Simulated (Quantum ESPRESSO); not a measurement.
A self-consistent single point of BaS2 (C2/c, 6 atoms in the cell) with Quantum ESPRESSO.

Method: PBEsol, GBRV 1.5 ultrasoft (PBESOL) pseudopotentials (plane waves; Quantum ESPRESSO 7.5).

```
CELL_PARAMETERS angstrom
      4.68567    -2.40368     0.00000
      4.68567     2.40368     0.00000
     -4.26921     0.00000     8.04130
ATOMIC_POSITIONS crystal
  Ba 0.14243 0.85757 0.25000
  Ba 0.85757 0.14243 0.75000
  S  0.48469 0.19199 0.97964
  S  0.51531 0.80801 0.02036
  S  0.80801 0.51531 0.52036
  S  0.19199 0.48469 0.47964
```

Reference input (self-consistent single point, DFT, PBEsol, plane waves, GBRV 1.5 ultrasoft (PBESOL) pseudopotentials): ecutwfc = 40 Ry; ecutrho = 200 Ry; occupations = smearing; smearing = gauss; degauss = 0.00147 Ry; potentials = {Ba: ba_pbesol_v1.uspp.F.UPF, S: s_pbesol_v1.4.uspp.F.UPF}; K_POINTS = automatic 6 6 3 0 0 0; conv_thr = 1e-10 Ry; mixing_beta = 0.3. This run's input differs from it in these lines:

```diff
@@ -33,3 +33,3 @@
 K_POINTS automatic
-6 6 3  0 0 0
+5 5 3  0 0 0
 CELL_PARAMETERS angstrom
```

Output (repeated stretches shortened):

```
     Self-consistent Calculation

     iteration #  1     ecut=    40.00 Ry     beta= 0.30

     Threshold (ethr) on eigenvalues was too large:
     Diagonalizing with lowered threshold

     negative rho (up, down):  1.891E-01 0.000E+00

     total energy              =    -237.02695384 Ry
     estimated scf accuracy    <       0.14610731 Ry

     iteration #  2     ecut=    40.00 Ry     beta= 0.30

     negative rho (up, down):  1.826E-01 0.000E+00

     total energy              =    -237.02386351 Ry
     estimated scf accuracy    <       0.04636031 Ry

     iteration #  3     ecut=    40.00 Ry     beta= 0.30

     negative rho (up, down):  1.783E-01 0.000E+00

     total energy              =    -237.03004316 Ry
     estimated scf accuracy    <       0.00538319 Ry

   [... 9 blocks of this kind left out ...]

     iteration # 13     ecut=    40.00 Ry     beta= 0.30

     negative rho (up, down):  1.772E-01 0.000E+00

     total energy              =    -237.03135536 Ry
     estimated scf accuracy    <          1.6E-10 Ry

     iteration # 14     ecut=    40.00 Ry     beta= 0.30

     negative rho (up, down):  1.772E-01 0.000E+00
     End of self-consistent calculation

     the Fermi energy is     6.2623 ev

!    total energy              =    -237.03135536 Ry
     estimated scf accuracy    <          6.3E-11 Ry
     smearing contrib. (-TS)   =      -0.00000000 Ry
     internal energy E=F+TS    =    -237.03135536 Ry

     convergence has been achieved in  14 iterations

     negative rho (up, down):  1.772E-01 0.000E+00

     Forces acting on atoms (cartesian axes, Ry/au):

     atom    1 type  1   force =     0.00000000    0.00126536    0.00000000
     atom    2 type  1   force =     0.00000000   -0.00126536    0.00000000
     atom    3 type  2   force =     0.00642591    0.00443405   -0.00106580
     atom    4 type  2   force =    -0.00642591   -0.00443405    0.00106580
     atom    5 type  2   force =    -0.00642591    0.00443405    0.00106580
   [... lines left out ...]
     Total force =     0.015861     Total SCF correction =     0.000011
   [... lines left out ...]

     negative rho (up, down):  1.772E-01 0.000E+00
          total   stress  (Ry/bohr**3)                   (kbar)     P=      -19.07
  -0.00012818   0.00000000  -0.00001755          -18.86        0.00       -2.58
   0.00000000  -0.00012461   0.00000000            0.00      -18.33        0.00
  -0.00001755   0.00000000  -0.00013601           -2.58        0.00      -20.01

   JOB DONE.
```

The run converged in 14 iterations. Against the reference run the free energy hardly moves (within 1 meV/atom), the pressure moves little (-1.90 to -1.91 GPa), the largest force goes from 0.189 to 0.203 eV/Å and the gap on the mesh goes from 1.586 to 1.878 eV.

The starting cell comes from a database of computed structures (which also holds hypothetical and non-ambient phases and stackings), without a prior relaxation at this level. Another mesh or the band path of this cell gives a smaller gap, so this value is not converged in the mesh.

Cost on one core of a shared machine: roughly 2 min.
